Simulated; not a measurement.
Structures of equal composition on the (111)B surface of zinc-blende GaP (P plane on top): 2x2 cell from a buckled start; relaxed from the ideal P-terminated 1x1. The slabs share one bottom face, and each structure is named by its start. These are constructed structures in small cells; real faces may alloy, dewet or reconstruct in larger ones, and not all known structures of the face are among them. Slabs of about 13 Å with all that they carry, Fermi-Dirac smearing of 0.025 eV. Bottom of the slabs: H caps on three of every four Ga atoms. Relaxed from the named starts with such symmetry as they have, on meshes of like density; energies extrapolated to zero smearing; no spin-orbit coupling, no U. Spin-polarised runs, if any, are marked in brackets, and their order is one that fits the cell; the others ran without spin. Where a second, spin-polarised start was run, the lower counts.

Host crystal: zinc-blende GaP, with a band gap (PBE, scalar-relativistic without spin-orbit coupling).

These are PBE (plane waves to 420 eV, PAW) values and carry that method's errors.

Problem. Rank these by energy per 1x1 cell (lowest first), as PBE gives it.

Solution. 2x2 cell from a buckled start (0.000 eV [spin, 1.0 μB per 2x2 cell], a narrow gap of 0.13 eV by band count), relaxed from the ideal P-terminated 1x1 (0.045 eV [spin, 0.9 μB per 2x2 cell, in which it was run too], no gap over 0.04 eV on the mesh)
